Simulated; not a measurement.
Ti_Hf in HfSiO4 (I4_1/amd): one set of geometries, relaxed with PBE, evaluated (PAW, plane waves to 420 eV, 500 eV under r2SCAN) with PBE, r2SCAN.

Cell and caveats: 96-site cell; 2×2×2 shifted k-points; start: the Hf site; charged states image-corrected; no spin–orbit coupling; no Hubbard U; energies good to tenths of an eV; flagged in the runs: a host whose relaxation on this sampling wasn't shown to rest.

```csv
quantity,PBE,r2SCAN
host gap (eV),5.31,___
ε(0/−1) above the VBM (eV),3.20,___
"neutral formation energy against hcp Hf, hcp Ti (eV)",2.50,___
largest moment on one atom at charge −1 (μB),0.75,___
```

Q: Given the lower rungs, what does r2SCAN give?

A: 
- host gap (eV), r2SCAN: 5.87
- ε(0/−1) above the VBM (eV), r2SCAN: 3.18
- neutral formation energy against hcp Hf, hcp Ti (eV), r2SCAN: 2.88
- largest moment on one atom at charge −1 (μB), r2SCAN: 0.78

The program is a code for electronic structure.
